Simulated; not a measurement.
**PBE against r2SCAN: BaO**

Take BaO in the rock salt structure (space group Fm-3m, No. 225; a = 5.573 Å) as the base.

(Cell as relaxed with PBE.)

Levels (PAW): PBE (420 eV, scalar-relativistic without spin-orbit coupling); r2SCAN (500 eV, spin-orbit coupling left out).

Each level relaxes its own structure.

```tsv
quantity	PBE	r2SCAN
volume per atom	21.64 Å³	…
lattice parameter a	5.573 Å	…
band gap	2.10 eV	…
gap character	direct at X	…
electron mass	1.2 mₑ along k, 0.40 mₑ across	…
```

Problem. Given the PBE results, estimate those of r2SCAN.

Solution. 
- volume per atom, r2SCAN: 21.30 Å³
- lattice parameter a, r2SCAN: 5.544 Å
- band gap, r2SCAN: 2.38 eV
- gap character, r2SCAN: direct at X
- electron mass, r2SCAN: 1.2 mₑ along k, 0.39 mₑ across

PBE's volume per atom lies 0.34 Å³ above r2SCAN's (1.6 %); PBE's lattice parameter a lies 0.029 Å above r2SCAN's (0.5 %); PBE's band gap lies 0.28 eV below r2SCAN's; the two agree on the gap character. Neither level is exact; r2SCAN is the comparison here, not a measurement.

Masses are band curvatures over ±0.01 Å⁻¹ around the edge. Along k means along the line from Γ to the band edge. Whether these cells are dynamically stable was not tested.
